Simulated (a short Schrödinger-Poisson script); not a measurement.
Stack: symmetric double-gate stack, SiO2 on p-type Si(110), at 400 K.

```tsv
layer	material	thickness (nm)	Na (cm⁻³)
1	SiO2	2.8	-
2	Si	3	1e17
3	SiO2	2.8	-
```

The device is made up for the run: typed textbook-type constants, with dimensions and the other settings drawn at random. SiO2: permittivity 3.9, conduction-band edge (eV) 3.15, gap (eV) 9, electron mass (mₑ) 0.5. Si: permittivity 11.7, conduction-band edge (eV) 0, gap (eV) 1.124, Nv at 300 K (cm⁻³) 3.1e19.

Channel valleys (confinement mass, in-plane density-of-states mass, number): Δ4 0.315, 0.324, 4; Δ2 0.19, 0.417, 2. At the gates, both at one voltage, the conduction-band edge of layer 1 lies 3.33 eV − eVg above the Fermi level of the channel. Gaps are held at their typed values at every temperature. Mesh 0.03 nm at interfaces.

Solved with a short Schrödinger-Poisson script written for these runs: 1D Poisson equation in equilibrium, electrons quantum, Hartree (BenDaniel-Duke, 12 states a valley, the channel's in-plane mass for all, wave functions free to enter the dielectric), parabolic valleys, classical holes, full ionisation, no traps, pinning or gate leakage.

The same stack at other levels of the model or other numerical settings:

```json
[
 {"run": "base", "sheet density of all electrons at Vg = 1.6 V (cm⁻²)": "1.86e13", "sheet density of all electrons at Vg = 0.4 V (cm⁻²)": "2.70e12", "capacitance of both gates at Vg = 1.6 V (μF/cm²)": "2.20", "gate voltage at 1e11 electrons/cm² (V)": "0.10", "rough cost against the base": "about 1"},
 {"run": "electrons treated as classical, Boltzmann", "sheet density of all electrons at Vg = 1.6 V (cm⁻²)": "2.08e13", "sheet density of all electrons at Vg = 0.4 V (cm⁻²)": "3.79e12", "capacitance of both gates at Vg = 1.6 V (μF/cm²)": "2.35", "gate voltage at 1e11 electrons/cm² (V)": "0.03", "rough cost against the base": "0.05"},
 {"run": "electrons treated as classical, Fermi-Dirac", "sheet density of all electrons at Vg = 1.6 V (cm⁻²)": "…", "sheet density of all electrons at Vg = 0.4 V (cm⁻²)": "3.74e12", "capacitance of both gates at Vg = 1.6 V (μF/cm²)": "…", "gate voltage at 1e11 electrons/cm² (V)": "0.03", "rough cost against the base": "0.1"},
 {"run": "mesh six times as coarse", "sheet density of all electrons at Vg = 1.6 V (cm⁻²)": "1.85e13", "sheet density of all electrons at Vg = 0.4 V (cm⁻²)": "…", "capacitance of both gates at Vg = 1.6 V (μF/cm²)": "2.19", "gate voltage at 1e11 electrons/cm² (V)": "0.10", "rough cost against the base": "0.3"},
 {"run": "one subband a valley", "sheet density of all electrons at Vg = 1.6 V (cm⁻²)": "1.86e13", "sheet density of all electrons at Vg = 0.4 V (cm⁻²)": "2.70e12", "capacitance of both gates at Vg = 1.6 V (μF/cm²)": "2.20", "gate voltage at 1e11 electrons/cm² (V)": "0.10", "rough cost against the base": "0.3"}
]
```

Task: Fill in the missing entries.

Result: 
- electrons treated as classical, Fermi-Dirac, capacitance of both gates at Vg = 1.6 V (μF/cm²): 2.28
- electrons treated as classical, Fermi-Dirac, sheet density of all electrons at Vg = 1.6 V (cm⁻²): 2.04e13
- mesh six times as coarse, sheet density of all electrons at Vg = 0.4 V (cm⁻²): 2.66e12

The classical rows ignore confinement, and Boltzmann statistics overrate the density once the band edge passes the Fermi level.
